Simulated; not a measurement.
Base system: a 10-atom supercell of CsPbBr3 in the cubic perovskite structure (space group Pm-3m, No. 221) at its relaxed geometry.

```xyz
10
Lattice="5.8721 -5.8721 0.0000 0.0000 5.8721 -5.8721 0.0000 5.8721 5.8721" Properties=species:S:1:pos:R:3 pbc="T T T"
Cs     0.0000     0.0000     0.0000
Cs     0.0000     5.8721     0.0000
Pb     2.9360     2.9360     2.9360
Pb     2.9360     2.9360    -2.9360
Br     0.0000     2.9360     2.9360
Br     0.0000     2.9360    -2.9360
Br     2.9360     2.9360     0.0000
Br     2.9360    -2.9360     0.0000
Br     2.9360     0.0000     2.9360
Br     2.9360     0.0000    -2.9360
```

All numbers come from PBEsol, without spin-orbit coupling, earlier PAW set.

Before the change:

The pressure is 0.0 GPa.

Perturbation: one Br atom is replaced by Cs, atoms relaxed at fixed cell, starting from a slightly rattled geometry.

Tabulated Pauling electronegativity and covalent radius: Br 2.96, 1.20 Å; Cs 0.79, 2.44 Å.

Question: Estimate the effect on the shift of the substituted atom off its lattice site and pressure.

Answer: The shift of the substituted atom off its lattice site amounts to 2.42 Å; the pressure goes from zero to 0.9 GPa.

The cell is small, so the values are those of an ordered compound at a high defect concentration; dilute-limit values will differ. Starting moments died away for Cs on a Br site (antisite). Many cubic perovskites are stable only at high temperature; tilts and polar distortions were not tested. The defect cell is spin-polarised and ends with 0.0 μB. This is not the structure that CsPbBr3 has at room temperature and ambient pressure.
